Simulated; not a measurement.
Start of a relaxation of (SiC)7/(AlN)7 zinc blende (110) superlattice on SiC +2.0% (AlN held in this type, which need not be the stable form):

```yaml
crystal:
  lattice:
    - [3.15900, 0.00000, 0.00000]
    - [0.00000, 4.46738, 0.00000]
    - [0.00000, 0.00000, 21.46002]
  atoms:
    - { symbol: Si, position: [0.00000, 0.00000, 0.00000] }
    - { symbol: C, position: [0.50000, 0.25000, 0.00000] }
    - { symbol: Si, position: [0.50000, 0.50000, 0.07115] }
    - { symbol: C, position: [0.00000, 0.75000, 0.07115] }
    - { symbol: Si, position: [0.00000, 0.00000, 0.14230] }
    - { symbol: C, position: [0.50000, 0.25000, 0.14230] }
    - { symbol: Si, position: [0.50000, 0.50000, 0.21345] }
    - { symbol: C, position: [0.00000, 0.75000, 0.21345] }
    - { symbol: Si, position: [0.00000, 0.00000, 0.28459] }
    - { symbol: C, position: [0.50000, 0.25000, 0.28459] }
    - { symbol: Si, position: [0.50000, 0.50000, 0.35574] }
    - { symbol: C, position: [0.00000, 0.75000, 0.35574] }
    - { symbol: Si, position: [0.00000, 0.00000, 0.42689] }
    - { symbol: C, position: [0.50000, 0.25000, 0.42689] }
    - { symbol: Al, position: [0.50000, 0.50000, 0.49832] }
    - { symbol: N, position: [0.00000, 0.75000, 0.49832] }
    - { symbol: Al, position: [0.00000, 0.00000, 0.57003] }
    - { symbol: N, position: [0.50000, 0.25000, 0.57003] }
    - { symbol: Al, position: [0.50000, 0.50000, 0.64174] }
    - { symbol: N, position: [0.00000, 0.75000, 0.64174] }
    - { symbol: Al, position: [0.00000, 0.00000, 0.71345] }
    - { symbol: N, position: [0.50000, 0.25000, 0.71345] }
    - { symbol: Al, position: [0.50000, 0.50000, 0.78515] }
    - { symbol: N, position: [0.00000, 0.75000, 0.78515] }
    - { symbol: Al, position: [0.00000, 0.00000, 0.85686] }
    - { symbol: N, position: [0.50000, 0.25000, 0.85686] }
    - { symbol: Al, position: [0.50000, 0.50000, 0.92857] }
    - { symbol: N, position: [0.00000, 0.75000, 0.92857] }
```

These are PBE (plane waves to 420 eV, PAW) values and carry that method's errors. Spin–orbit coupling is left out. Its k-point mesh 8×5×1, Fermi–Dirac width 0.01 eV.

Held fixed: cell quantities a, b, angles; free forces relaxed under 0.02 eV/Å.

Problem. What does it relax into, and how much energy is released?

Solution. The energy falls by 0.353 eV, and the end has space group Pmm2, which the start had and the run cannot lower.

```yaml
crystal:
  lattice:
    - [3.15900, 0.00000, 0.00000]
    - [0.00000, 4.46738, 0.00000]
    - [0.00000, 0.00000, 21.59929]
  atoms:
    - { symbol: Si, position: [0.00000, 0.99218, 0.00023] }
    - { symbol: C, position: [0.50000, 0.22852, 0.00066] }
    - { symbol: Si, position: [0.50000, 0.48133, 0.07095] }
    - { symbol: C, position: [0.00000, 0.72961, 0.07006] }
    - { symbol: Si, position: [0.00000, 0.98246, 0.14200] }
    - { symbol: C, position: [0.50000, 0.23062, 0.14235] }
    - { symbol: Si, position: [0.50000, 0.48176, 0.21345] }
    - { symbol: C, position: [0.00000, 0.73002, 0.21345] }
    - { symbol: Si, position: [0.00000, 0.98246, 0.28489] }
    - { symbol: C, position: [0.50000, 0.23062, 0.28454] }
    - { symbol: Si, position: [0.50000, 0.48133, 0.35594] }
    - { symbol: C, position: [0.00000, 0.72961, 0.35683] }
    - { symbol: Si, position: [0.00000, 0.99218, 0.42666] }
    - { symbol: C, position: [0.50000, 0.22852, 0.42623] }
    - { symbol: Al, position: [0.50000, 0.50940, 0.49789] }
    - { symbol: N, position: [0.00000, 0.76711, 0.49753] }
    - { symbol: Al, position: [0.00000, 0.02146, 0.56998] }
    - { symbol: N, position: [0.50000, 0.26788, 0.57099] }
    - { symbol: Al, position: [0.50000, 0.52070, 0.64197] }
    - { symbol: N, position: [0.00000, 0.76824, 0.64156] }
    - { symbol: Al, position: [0.00000, 0.02092, 0.71345] }
    - { symbol: N, position: [0.50000, 0.26830, 0.71345] }
    - { symbol: Al, position: [0.50000, 0.52070, 0.78492] }
    - { symbol: N, position: [0.00000, 0.76824, 0.78533] }
    - { symbol: Al, position: [0.00000, 0.02146, 0.85691] }
    - { symbol: N, position: [0.50000, 0.26788, 0.85590] }
    - { symbol: Al, position: [0.50000, 0.50940, 0.92900] }
    - { symbol: N, position: [0.00000, 0.76711, 0.92936] }
```
